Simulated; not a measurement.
Start of a relaxation of a hypothetical (Si,Ti)O2 alloy cell TiO16Si7, built on the polar orthorhombic (Pca2_1) structure and then pre-relaxed with a machine-learned potential, which leaves the cell below in space group P1:

```yaml
crystal:
  lattice:
    - [5.10483, -0.00313, 0.00283]
    - [0.00247, 8.38870, -0.07185]
    - [0.00069, -0.03776, 4.58011]
  atoms:
    - { symbol: Si, position: [0.59116, 0.37508, 0.29454] }
    - { symbol: Si, position: [0.60195, 0.87507, 0.29468] }
    - { symbol: Ti, position: [0.92598, 0.37471, 0.79450] }
    - { symbol: Si, position: [0.90141, 0.87495, 0.79463] }
    - { symbol: Si, position: [0.40508, 0.12001, 0.80355] }
    - { symbol: Si, position: [0.40517, 0.63008, 0.78571] }
    - { symbol: Si, position: [0.10172, 0.11678, 0.30163] }
    - { symbol: Si, position: [0.10174, 0.63312, 0.28774] }
    - { symbol: O, position: [0.86023, 0.49803, 0.14803] }
    - { symbol: O, position: [0.86945, 0.98625, 0.12633] }
    - { symbol: O, position: [0.61516, 0.49202, 0.61651] }
    - { symbol: O, position: [0.63473, 0.99035, 0.62969] }
    - { symbol: O, position: [0.13268, 0.00803, 0.63088] }
    - { symbol: O, position: [0.13915, 0.52547, 0.60703] }
    - { symbol: O, position: [0.37285, 0.00448, 0.13153] }
    - { symbol: O, position: [0.35882, 0.51124, 0.11184] }
    - { symbol: O, position: [0.35848, 0.23894, 0.47762] }
    - { symbol: O, position: [0.37270, 0.74568, 0.45802] }
    - { symbol: O, position: [0.13927, 0.22459, 0.98259] }
    - { symbol: O, position: [0.13307, 0.74210, 0.95870] }
    - { symbol: O, position: [0.61511, 0.25819, 0.97246] }
    - { symbol: O, position: [0.63504, 0.75954, 0.95970] }
    - { symbol: O, position: [0.85956, 0.25162, 0.44109] }
    - { symbol: O, position: [0.86949, 0.76366, 0.46302] }
```

Calculation: PBE (plane waves to 420 eV, PAW). Spin–orbit coupling is left out; the runs are not spin-polarised. Its k-point mesh 4×2×4, Fermi–Dirac width 0.01 eV.

Held fixed: nothing of the cell; free forces relaxed under 0.03 eV/Å.

Q: What does it relax into, and how much energy is released?

A: The energy falls by 0.025 eV, and the end has space group P2.

```yaml
crystal:
  lattice:
    - [5.12301, -0.00234, 0.00111]
    - [0.00380, 8.38629, -0.08354]
    - [-0.00086, -0.04415, 4.57853]
  atoms:
    - { symbol: Si, position: [0.59057, 0.37500, 0.29467] }
    - { symbol: Si, position: [0.60085, 0.87500, 0.29467] }
    - { symbol: Ti, position: [0.93004, 0.37500, 0.79467] }
    - { symbol: Si, position: [0.90132, 0.87500, 0.79466] }
    - { symbol: Si, position: [0.40595, 0.12052, 0.80541] }
    - { symbol: Si, position: [0.40595, 0.62948, 0.78392] }
    - { symbol: Si, position: [0.10049, 0.11661, 0.30394] }
    - { symbol: Si, position: [0.10049, 0.63339, 0.28539] }
    - { symbol: O, position: [0.85819, 0.49744, 0.14266] }
    - { symbol: O, position: [0.86930, 0.98633, 0.12694] }
    - { symbol: O, position: [0.61781, 0.49219, 0.61545] }
    - { symbol: O, position: [0.63430, 0.99037, 0.62978] }
    - { symbol: O, position: [0.13206, 0.00758, 0.63010] }
    - { symbol: O, position: [0.13990, 0.52553, 0.60350] }
    - { symbol: O, position: [0.37338, 0.00434, 0.13256] }
    - { symbol: O, position: [0.35723, 0.51129, 0.10895] }
    - { symbol: O, position: [0.35723, 0.23872, 0.48039] }
    - { symbol: O, position: [0.37338, 0.74566, 0.45678] }
    - { symbol: O, position: [0.13990, 0.22447, 0.98583] }
    - { symbol: O, position: [0.13206, 0.74242, 0.95923] }
    - { symbol: O, position: [0.61781, 0.25781, 0.97388] }
    - { symbol: O, position: [0.63430, 0.75963, 0.95955] }
    - { symbol: O, position: [0.85819, 0.25256, 0.44668] }
    - { symbol: O, position: [0.86930, 0.76367, 0.46239] }
```
